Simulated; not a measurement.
K2PtCl6 (Fm-3m, No. 225, 9 atoms in the cell; start COD 2105524), treated with LDA (plane waves, PAW).

Settings: plane-wave cutoff 520 eV, 6×6×6 k mesh, Fermi–Dirac smearing 0.01 eV, scalar-relativistic PAW data made under PBE.

Cell (relaxed at this level):

K₂PtCl₆ has the cubic space group Fm-3m (No. 225), Pearson symbol cF36. Cell: a = b = c = 9.430 Å, α = β = γ = 90.00°. Pt on 4a sees 6 Cl at 2.300 Å (octahedral). K on 8c has 12 Cl at 3.335 Å (cuboctahedral). Cl on 24e has 1 Pt at 2.300 Å and 4 K at 3.335 Å (square pyramidal). (Neighbours: up to the widest gap in distance over summed covalent radii, below 1.35, at either atom; cation-cation and far metal-metal contacts left out.)
(The calculation used a cell of 9 atoms; values per cell refer to that cell.)

Task: Predict the band gap and Γ–Γ gap.

Result: 
- band gap: 1.46 eV
- Γ–Γ gap: 3.03 eV

Note: the relaxation could not lower the start's symmetry, so a distorted cell can lie lower.

Spin–orbit coupling is not included.

Computed values are for the static lattice.

Cost on a shared machine: about 40 core-seconds (a rough figure).
